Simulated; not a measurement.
System: Al-vacancy pair (Al on one host Ta site, one Ta site vacant) in epsilon TaN (neutral cell). Method: PBE, PAW (plane waves to 420 eV).

Cell of 72 host sites held at the relaxed PBE lattice; a 2×2×2 k-point mesh shifted by half a step along c; Fermi-Dirac width 0.10 eV, spin-restricted; finite-size errors left in. No zero-point or tunnelling terms. Spin-orbit coupling is left out. Forms of the defect that were not tried may lie lower.

Barriers: single points on a 3×3×3 k-point mesh shifted by half a step along c at the bands' geometries.

The step: the Al atom itself jumps into the vacancy (Al-vacancy distance between ideal sites 2.92 Å throughout); the atom moves 3.59 Å along (0.00, 0.00, 1.23) of the unit cell; the moving atom starts with neighbours 3 N at 1.96 Å and ends with 3 N at 1.96 Å.

What is the computed migration barrier of this step (PBE, PAW)?

45.5 kcal/mol, the same both ways. At the saddle the moving atom has neighbours 2 N at 2.35, 2 N at 2.37, 2 N at 2.48; 2 Ta at 2.96, Ta at 3.01, Ta at 3.02 Å. The saddle point's order was not checked, and it lies on a symmetry element of the cell, where a band can be held.
